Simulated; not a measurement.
A working input for Y (P1, 8 atoms in the cell) (DFT, PBE, plane waves, default PAW files):

Input:
```yaml
# Y
crystal:
  lattice:
    - [6.462718, 0.000000, 0.000000]
    - [0.000000, 6.462718, 0.000000]
    - [0.000000, 0.000000, 6.462718]
  atoms:
    - { symbol: Y, position_ang: [1.669798, 0.031855, 3.237111] }
    - { symbol: Y, position_ang: [4.924190, 0.042072, 3.264364] }
    - { symbol: Y, position_ang: [0.015582, 3.210452, 1.596459] }
    - { symbol: Y, position_ang: [0.011581, 3.183179, 4.837926] }
    - { symbol: Y, position_ang: [3.167785, 1.600925, 0.028914] }
    - { symbol: Y, position_ang: [3.251794, 4.885614, -0.012809] }
    - { symbol: Y, position_ang: [-0.033994, 0.018981, 0.013430] }
    - { symbol: Y, position_ang: [3.150058, 3.183722, 3.191400] }
kpoints:
  mp_grid: { grid: [3, 3, 3] }
hamiltonian:
  xc: pbe
  pseudopotentials: { kind: paw }
scf:
  occupations: { method: fermi_dirac, width: 0.1 }
output:
  forces: true
  eigenvalues: true
  stress: true
```

The run converged in 8 iterations: free energy E − TS (on the zero of these files) -30787.7244 eV; Fermi level (on the code's own zero) 9.13 eV; pressure 0.04 GPa; largest force (vector length) 0.262 eV/Å. Each of these slips is then made, one at a time:

(1)
```diff
-  occupations: { method: fermi_dirac, width: 0.1 }
+  occupations: { method: fixed }
```

(2)
fractional positions typed under position_ang

### Question
What happens in each case?

### Answer

(1) Fixed (insulator-type) occupations in a metal. The run converged in 9 iterations without an error; against the sound input the free energy goes up by 54.7 meV/atom (the smearing's −TS term is gone; the internal energy E itself goes down), the pressure goes from 0.04 to -0.11 GPa and the largest force goes from 0.262 to 0.273 eV/Å. The full log also holds (shortened here): “WARN: iter 1: σ=0 fill of 44 bands saw a band overlap (occupied 9.1279 eV > unoccupied 8.7451 eV) — on an unconverged iterate often a transient of an (band_overlap_at_count)”.

(2) Fractional and Cartesian coordinates mixed up. The program stopped before any SCF iteration.
```
SCF: the overlap matrix is not positive definite, so this SCF or pass stopped before solving anything: energies and bands computed with it would not be physical. With PAW pseudopotential files every eigenvalue of that matrix must be above 0; at 14 of 14 k-points the lowest is not, and the worst, at k-point 7 (counted from zero), is -3.0e-1 (as comp [...]
```

The starting cell was generated: these elements placed on a structure prototype, without a prior relaxation; it need not be a known phase or ordering of this composition. Its atoms were displaced at random from the sites of space group no. 223. The program's pressure includes its estimate of the finite-basis (Pulay) stress.

Left out of this page: 2 runs of the series outside the window shown, repeating another row's setting, or not comparable; 1 run of the series stopped by limits of time or memory.
